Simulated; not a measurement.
CdS in the wurtzite type, held in plane at the (0001) lattices named and relaxed along the normal at PBE; tensile side. Left out are strains over 5 %, unequal in-plane strains and gaps under 0.1 eV.

Methods: PBE (plane waves to 420 eV, PAW); HSE06 (plane waves to 420 eV, PAW). Geometries and values that name no level are of the first. Spin–orbit coupling is left out; PBE gaps are too small against experiment. HSE06 ran on meshes of its own (6×6×3); its edges and gaps are taken over the mesh and over extra points off it, mostly where PBE has its edges.

```csv
in-plane lattice of,in-plane strain (%),HSE06 gap (eV)
CdSe -3 %,1.310,2.08
CdS +2 %,2.000,withheld
CdSe -2 %,2.360,2.03
CdS +3 %,3.000,1.99
CdSe,4.440,1.92
```

Problem. Fit y = a + b x to the rows shown by least squares, with x the second column and y the third, and predict the withheld row.

Solution. The fit gives a = 2.148 and b = -0.0516, with a root-mean-square miss of 0.003 on the rows shown. At x = 2.000 it predicts 2.045; the run gives 2.045, so the two agree to the digits shown.
